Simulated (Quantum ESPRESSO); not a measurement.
## Worked example: self-consistent single point of AlN (P6_3mc, 12 atoms in the cell) in Quantum ESPRESSO

Computed with PBE, GBRV 1.5 ultrasoft (PBE) pseudopotentials (plane waves; Quantum ESPRESSO 7.5).

Input:

```fortran
&CONTROL
   calculation = 'scf'
   prefix = 'aln'
   outdir = './tmp/'
   pseudo_dir = './'
   verbosity = 'high'
   tprnfor = .true.
   tstress = .true.
/
&SYSTEM
   ibrav = 0
   nat = 12
   ntyp = 2
   ecutwfc = 40
   ecutrho = 200
   occupations = 'smearing'
   smearing = 'gauss'
   degauss = 0.019992
/
&ELECTRONS
   conv_thr = 1e-10
   mixing_beta = 0.5
/
ATOMIC_SPECIES
Al    26.9815  al_pbe_v1.uspp.F.UPF
N     14.0070  n_pbe_v1.2.uspp.F.UPF
ATOMIC_POSITIONS {crystal}
Al    0.0000000000    0.0000000000    0.0000000000
Al    0.0000000000    0.0000000000    0.5000000000
Al    0.6666666667    0.3333333333    0.8332500000
Al    0.3333333333    0.6666666667    0.3332500000
Al    0.6666666667    0.3333333333    0.1665000000
Al    0.3333333333    0.6666666667    0.6665000000
N     0.0000000000    0.0000000000    0.8746000000
N     0.0000000000    0.0000000000    0.3746000000
N     0.6666666667    0.3333333333    0.7078500000
N     0.3333333333    0.6666666667    0.2078500000
N     0.6666666667    0.3333333333    0.0415000000
N     0.3333333333    0.6666666667    0.5415000000
K_POINTS {automatic}
10 10 2  0 0 0
CELL_PARAMETERS {angstrom}
   3.1944859838     0.0000000000     0.0000000000
  -1.5972429919     2.7665060140     0.0000000000
   0.0000000000     0.0000000000    15.6752080000
```

Output, abridged:

```
     Message from routine setup:
     using ibrav=0 with symmetry is DISCOURAGED, use correct ibrav instead
     G-vector sticks info
     --------------------
     sticks:   dense  smooth     PW     G-vecs:    dense   smooth      PW
     Sum         499     397    121                44683    31811    5393

     bravais-lattice index     =            0
     lattice parameter (alat)  =       6.0367  a.u.
     unit-cell volume          =     934.8513 (a.u.)^3
     number of atoms/cell      =           12
     number of atomic types    =            2
     number of electrons       =        48.00
     number of Kohn-Sham states=           29
     kinetic-energy cutoff     =      40.0000  Ry
     charge density cutoff     =     200.0000  Ry
     scf convergence threshold =      1.0E-10
     mixing beta               =       0.5000
     number of iterations used =            8  plain     mixing
     Exchange-correlation= SLA  PW   PBE  PBE
                           (   1   4   3   4   0   0   0)

     crystal axes: (cart. coord. in units of alat)
               a(1) = (   1.000000   0.000000   0.000000 )
               a(2) = (  -0.500000   0.866025   0.000000 )
               a(3) = (   0.000000   0.000000   4.906958 )

     reciprocal axes: (cart. coord. in units 2 pi/alat)
               b(1) = (  1.000000  0.577350 -0.000000 )
               b(2) = (  0.000000  1.154701  0.000000 )
               b(3) = (  0.000000 -0.000000  0.203792 )

     ./al_pbe_v1.uspp.F.UPF
     Pseudo is Ultrasoft + core correction, Zval =  3.0
     Using radial grid of  893 points,  3 beta functions with:
     Q(r) pseudized with  8 coefficients,  rinner =    0.900   0.900   0.900
                                                       0.900   0.900

     ./n_pbe_v1.2.uspp.F.UPF
     Pseudo is Ultrasoft + core correction, Zval =  5.0
     Using radial grid of  729 points,  4 beta functions with:
   [... lines left out ...]
         5        Al     tau(   5) = (  0.6666667  0.3333333  0.1665000  )
         6        Al     tau(   6) = (  0.3333333  0.6666667  0.6665000  )
         7        N      tau(   7) = (  0.0000000  0.0000000  0.8746000  )
         8        N      tau(   8) = (  0.0000000  0.0000000  0.3746000  )
         9        N      tau(   9) = (  0.6666667  0.3333333  0.7078500  )
        10        N      tau(  10) = (  0.3333333  0.6666667  0.2078500  )
        11        N      tau(  11) = (  0.6666667  0.3333333  0.0415000  )
        12        N      tau(  12) = (  0.3333333  0.6666667  0.5415000  )

     number of k points=    28  Gaussian smearing, width (Ry)=  0.0200
                       cart. coord. in units 2pi/alat
        k(    1) = (   0.0000000   0.0000000   0.0000000), wk =   0.0100000
        k(    2) = (   0.0000000   0.0000000  -0.1018961), wk =   0.0100000
        k(    3) = (   0.0000000   0.1154701   0.0000000), wk =   0.0600000
   [... 25 lines left out ...]

     Dense  grid:    44683 G-vectors     FFT dimensions: (  27,  27, 144)

     Smooth grid:    31811 G-vectors     FFT dimensions: (  25,  25, 120)

     Initial potential from superposition of free atoms

     starting charge      47.9852, renormalised to      48.0000
     Self-consistent Calculation

     iteration #  1     ecut=    40.00 Ry     beta= 0.50
     Davidson diagonalization with overlap

---- Real-time Memory Report at c_bands before calling an iterative solver
           116 MiB given to the printing process from OS
            87 MiB allocation reported by mallinfo(arena+hblkhd)
------------------
     ethr =  1.00E-02,  avg # of iterations =  2.2

     total energy              =    -161.14109025 Ry
     estimated scf accuracy    <       3.53756112 Ry

     iteration #  2     ecut=    40.00 Ry     beta= 0.50
     Davidson diagonalization with overlap

---- Real-time Memory Report at c_bands before calling an iterative solver
           161 MiB given to the printing process from OS
           132 MiB allocation reported by mallinfo(arena+hblkhd)
------------------
     ethr =  7.37E-03,  avg # of iterations =  2.0

     total energy              =    -162.20109901 Ry
     estimated scf accuracy    <       0.53092031 Ry

     iteration #  3     ecut=    40.00 Ry     beta= 0.50
   [... lines left out ...]
------------------
     ethr =  1.11E-03,  avg # of iterations =  2.1

     total energy              =    -162.24814666 Ry
     estimated scf accuracy    <       0.03754168 Ry

   [... 11 blocks of this kind left out ...]

     iteration # 15     ecut=    40.00 Ry     beta= 0.50
     Davidson diagonalization with overlap

---- Real-time Memory Report at c_bands before calling an iterative solver
           164 MiB given to the printing process from OS
           140 MiB allocation reported by mallinfo(arena+hblkhd)
------------------
     ethr =  1.01E-12,  avg # of iterations =  3.0

     total energy              =    -162.25980699 Ry
     estimated scf accuracy    <          3.4E-10 Ry

     iteration # 16     ecut=    40.00 Ry     beta= 0.50
     Davidson diagonalization with overlap

---- Real-time Memory Report at c_bands before calling an iterative solver
           164 MiB given to the printing process from OS
           140 MiB allocation reported by mallinfo(arena+hblkhd)
------------------
     ethr =  7.18E-13,  avg # of iterations =  2.0
     End of self-consistent calculation

          k = 0.0000 0.0000 0.0000 (  3923 PWs)   bands (ev):

    -8.5187  -8.2009  -8.1282  -7.3282  -7.2708  -6.7329   0.4427   1.5810
     1.6580   4.0903   4.1618   5.4304   5.4304   5.5142   5.5142   5.5939
     5.5939   5.7860   5.7860   5.8469   5.8469   5.9519   5.9566   5.9566
     9.2952  10.6959  10.8332  11.9650  12.2061

     occupation numbers
     1.0000   1.0000   1.0000   1.0000   1.0000   1.0000   1.0000   1.0000
     1.0000   1.0000   1.0000   1.0000   1.0000   1.0000   1.0000   1.0000
     1.0000   1.0000   1.0000   1.0000   1.0000   1.0000   1.0000   1.0000
     0.0000   0.0000   0.0000   0.0000   0.0000

          k = 0.0000 0.0000-0.1019 (  3948 PWs)   bands (ev):

    -8.4287  -8.4287  -7.7639  -7.7639  -6.8977  -6.8977   0.7627   0.7627
     2.8060   2.8060   5.3498   5.3498   5.4594   5.4594   5.4594   5.4594
     5.6844   5.6844   5.6844   5.6844   5.9202   5.9202   5.9202   5.9202
     9.8109   9.8109  11.5864  11.5864  12.2577

     occupation numbers
     1.0000   1.0000   1.0000   1.0000   1.0000   1.0000   1.0000   1.0000
     1.0000   1.0000   1.0000   1.0000   1.0000   1.0000   1.0000   1.0000
     1.0000   1.0000   1.0000   1.0000   1.0000   1.0000   1.0000   1.0000
     0.0000   0.0000   0.0000   0.0000   0.0000

   [... 26 blocks of this kind left out ...]

     the Fermi energy is     7.4801 ev

!    total energy              =    -162.25980699 Ry
     estimated scf accuracy    <          6.4E-12 Ry
     smearing contrib. (-TS)   =      -0.00000000 Ry
     internal energy E=F+TS    =    -162.25980699 Ry

     The total energy is F=E-TS. E is the sum of the following terms:
     one-electron contribution =     -12.48513830 Ry
     hartree contribution      =      35.20589031 Ry
     xc contribution           =     -58.63959293 Ry
     ewald contribution        =    -126.34096607 Ry

     convergence has been achieved in  16 iterations

     Forces acting on atoms (cartesian axes, Ry/au):

     atom    1 type  1   force =    -0.00000000    0.00000000   -0.00481405
     atom    2 type  1   force =     0.00000000   -0.00000000   -0.00481405
     atom    3 type  1   force =     0.00000000    0.00000000    0.00427613
     atom    4 type  1   force =    -0.00000000    0.00000000    0.00427613
     atom    5 type  1   force =    -0.00000000    0.00000000    0.00154660
     atom    6 type  1   force =    -0.00000000   -0.00000000    0.00154660
     atom    7 type  2   force =     0.00000000   -0.00000000    0.00082818
     atom    8 type  2   force =     0.00000000   -0.00000000    0.00082818
     atom    9 type  2   force =     0.00000000    0.00000000    0.00095695
     atom   10 type  2   force =     0.00000000    0.00000000    0.00095695
     atom   11 type  2   force =     0.00000000    0.00000000   -0.00279381
     atom   12 type  2   force =     0.00000000    0.00000000   -0.00279381

     Total force =     0.010321     Total SCF correction =     0.000001

          total   stress  (Ry/bohr**3)                   (kbar)     P=     -127.42
  -0.00082983   0.00000000   0.00000000         -122.07        0.00        0.00
   0.00000000  -0.00082983   0.00000000            0.00     -122.07        0.00
   0.00000000  -0.00000000  -0.00093882            0.00       -0.00     -138.10

   JOB DONE.
```

The run converged in 16 iterations.

The starting cell was generated: these elements placed on a structure prototype, without a prior relaxation; it need not be a known phase or ordering of this composition. Its lattice was rescaled by a random factor within 2.5 % of one. With a pressure of about -13 GPa the cell is away from its equilibrium volume at this level.

Cost on one core of a shared machine: roughly 50 s.
